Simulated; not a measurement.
Start from BN in the h-BN type structure (space group P6_3/mmc, No. 194; a = 2.506 Å, c = 6.616 Å; layered, stacked along the Cartesian z axis). Axes: x lies along a and z along c of the hexagonal cell.

All numbers come from PBE-D3(BJ), no spin-orbit coupling, earlier PAW set.

Strains are applied to the cell and any free atomic positions relax; under biaxial strain the out-of-plane vector relaxes too.

One change was made to it. Results:

The smallest direct gap shrinks by 0.182 eV to 4.45 eV; the band gap decreases by 0.13 eV to 4.11 eV.

Task: Name the change that was made.
A) uniaxial strain ε_zz = −2.46 %
B) uniaxial strain ε_yy = −3.68 %
C) isotropic strain +5.63 %
D) biaxial strain +2.40 %, plane normal [001], relaxed out of plane

Result: D, biaxial strain +2.40 %, plane normal [001], relaxed out of plane. For comparison, the band gap in the other runs: uniaxial strain ε_yy = −3.68 % gives 4.21 eV; uniaxial strain ε_zz = −2.46 % gives 4.19 eV; isotropic strain +5.63 % gives 4.02 eV.

Stability against distortions was not tested.
